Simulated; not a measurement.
Band offsets of ZnSe less BeTe at a (111) junction, both in the zinc blende type on the lattice of ZnSe, plain interfaces, from a 4/5 superlattice relaxed at PBE. Every level ran on that geometry; hybrids on coarser meshes.

Methods: PBE (plane waves to 420 eV, PAW); r2SCAN (plane waves to 500 eV, PAW); HSE06 (plane waves to 420 eV, PAW); HSE06 with spin-orbit coupling (plane waves to 420 eV, PAW). Geometries and values that name no level are of the first. Values not marked SOC have no spin–orbit coupling. Its k-point mesh 9×9×1, Fermi–Dirac width 0.01 eV. HSE06 ran on meshes of its own (6×6×2, 6×6×1); its edges and gaps are taken over the mesh and over extra points off it, mostly where PBE has its edges.

```csv
level,valence offset (eV),conduction offset (eV),alignment
PBE,-0.52,-1.35,type II
r2SCAN,-0.60,-1.21,type II
"HSE06 edges, PBE line-up",?,?,?
HSE06,?,?,–
HSE06+SOC,?,?,?
```

Question: Fill in the missing entries.

Answer: 
- HSE06 edges, PBE line-up, valence offset (eV): -0.70
- HSE06 edges, PBE line-up, conduction offset (eV): -1.10
- HSE06 edges, PBE line-up, alignment: type II
- HSE06, valence offset (eV): -0.74
- HSE06, conduction offset (eV): -1.14
- HSE06+SOC, valence offset (eV): -0.88
- HSE06+SOC, conduction offset (eV): -1.14
- HSE06+SOC, alignment: type II

Against the last row, PBE's valence offset differs by +0.36 eV and its conduction offset by -0.21 eV (PBE less that row).
